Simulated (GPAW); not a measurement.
Several settings converged on ZnS (P3m1, 4 atoms in the cell)

```yaml
crystal:
  lattice:
    - [1.90045, -3.29168, 0.00000]
    - [1.90045, 3.29168, 0.00000]
    - [0.00000, 0.00000, 6.22870]
  atoms:
    - { symbol: Zn, position: [0.66667, 0.33333, 0.50803] }
    - { symbol: Zn, position: [0.33333, 0.66667, 0.00000] }
    - { symbol: S, position: [0.66667, 0.33333, 0.87500] }
    - { symbol: S, position: [0.33333, 0.66667, 0.37500] }
```

Base method: PBEsol, LCAO dzp, GPAW PAW datasets PBEsol (made by gpaw-setup) in GPAW.

Base settings: mode = lcao; h = 0.2 Å; basis = dzp; xc = PBEsol; kpts = 3 3 2; mesh shift (steps) = 0 0 0; occupations.name = fermi-dirac; occupations.width = 0.02 eV; convergence.density = 1e-05 e/electron; symmetry.symmorphic = false.

Core times come from one kind of shared machine, to one figure; runs under 30 s give none.

**The k-point mesh**

The second cell is the first with its lattice scaled by 0.98.

Only quantities that move along the ladder and can be compared are tabulated.

```tsv
kpts	free energy less the last step's (meV/atom)	energy of the compressed cell less the first (meV/atom)	largest difference of a force vector from the last step's (eV/Å)	core time / last (rough)
2 2 1	278.49	12.32	0.125	0.10
3 3 2	58.67	3.36	0.060	0.2
4 4 3	12.52	0.69	0.017	0.3
6 6 3	1.62	-0.72	0.003	0.4
7 7 4	0.27	-0.87	0.001	0.9
8 8 4	0.00	-0.90	0.000	1
```

Coarsest kpts that holds the forces within 0.005 eV/Å of the last step, with all finer ones: 6 6 3, at about 0.4 of the last step's time; the step before is off by 0.017 eV/Å.

Coarsest kpts that holds the free energy within 1 meV/atom of the last step, with all finer ones: 7 7 4; the step before is off by 1.6 meV/atom.

Coarsest kpts that holds the energy of the compressed cell less the first within 1 meV/atom of the last step, with all finer ones: 6 6 3, at about 0.4 of the last step's time; the step before is off by 1.6 meV/atom.

The energy difference between the two cells stays within 1 meV/atom of the last step's from 6 6 3 on, the total only from 7 7 4 on: much of the error is common to both cells and cancels.

**The SCF threshold**

Moved along: convergence.energy, convergence.eigenstates.

The mesh stays at the base's, so the ladder's end is converged at best in this setting alone.

Only quantities that move along the ladder and can be compared are tabulated; the gap is left out on so coarse a mesh.

```csv
convergence.density,largest difference of a force vector from the last step's (eV/Å),core time / last (rough)
0.003 e/electron,0.028,0.1
0.0003 e/electron,0.028,0.1
3e-05 e/electron,0.001,0.1
1e-05 e/electron,0.002,0.2
3e-06 e/electron,0.000,0.2
9e-09 e/electron,0.000,1
```

Coarsest convergence.density that holds the forces within 0.01 eV/Å of the last step, with all finer ones: 3e-05 e/electron, at about 0.1 of the last step's time; the step before is off by 0.028 eV/Å.

**The width of Fermi-Dirac smearing**

The mesh stays at the base's, so the ladder's end is converged at best in this setting alone.

Only quantities that move along the ladder and can be compared are tabulated; the gap is left out on so coarse a mesh.

```tsv
occupations.width	free energy less the last step's (meV/atom)	largest difference of a force vector from the last step's (eV/Å)	core time / last (rough)
1 eV	-221.53	0.057	2
0.5 eV	-13.67	0.018	0.7
0.2 eV	-0.11	0.001	1
0.1 eV	0.00	0.000	1
```

Widest occupations.width that holds the free energy within 2 meV/atom of the last step, with all finer ones: 0.2 eV; the step before is off by 14 meV/atom.

Widest occupations.width that holds the forces within 0.01 eV/Å of the last step, with all finer ones: 0.2 eV; the step before is off by 0.018 eV/Å.

On the base run: the starting cell has typed, rounded lattice constants, without a prior relaxation at this level. Its lattice was rescaled by up to half a per cent. One atom was moved a little off its site on purpose. Values carry the incompleteness of an atom-centred basis.
